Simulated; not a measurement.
Starting structure for a constructed model of the (0001) surface of hcp Ru, a pseudomorphic layer of Cr in the host's stacking (bottom of the slab: a bare face, its two planes held).

```xyz
7
Lattice="2.7214 0.0000 0.0000 -1.3607 2.3568 0.0000 0.0000 0.0000 29.5000" Properties=species:S:1:pos:R:3 pbc="T T T"
Ru     1.3607     0.7856     8.1235
Ru     0.0000     1.5712    10.2700
Ru     1.3607     0.7856    12.4166
Ru     0.0000     1.5712    14.5631
Ru     1.3607     0.7856    16.7096
Ru     0.0000     1.5712    18.8561
Cr     1.3607     0.7856    21.3765
```

These are PBE (plane waves to 420 eV, PAW) values and carry that method's errors.

Slab: 7 atoms, 13.3 Å thick at the start with caps and adatoms (thin: gaps and levels are the slab's own); k 16x16x1, smearing 0.1 eV, dipole-corrected; 2 atoms held, the rest relaxed; held to the start's symmetry, so lower structures may exist; spin-polarised, started with 3 μB on Cr but ended non-magnetic (antiferromagnetic order within the Cr layer doesn't fit this 1x1 cell and could lie lower and change the Cr height); no spin-orbit, no U. Held atoms (counted from 1): 1, 2.

Question: Which atoms move most when this structure relaxes, how far, and what energy is gained?

Answer: the energy falls by 0.55 eV. In PBE it is, or lies within 0.01 eV a 1x1 cell of, the lowest of the 2 structures of its composition computed so far; subsurface sites and larger cells were not tried. Moves over a fifth of the largest (Å, atoms counted from 1):

```tsv
atom	Δx	Δy	Δz
Cr7	0.00	0.00	-0.51
```

Path of the relaxation:

| step | E − E_final (eV) | largest force component (eV/Å) |
|---|---|---|
| 1 | 0.547 | 1.295 |
| 2 | 0.243 | 0.964 |
| 3 | 0.030 | 0.429 |
| 4 | 0.027 | 0.694 |
| 5 | 0.001 | 0.045 |
| 6 | 0.001 | 0.046 |
| 8 | 0.000 | 0.004 |
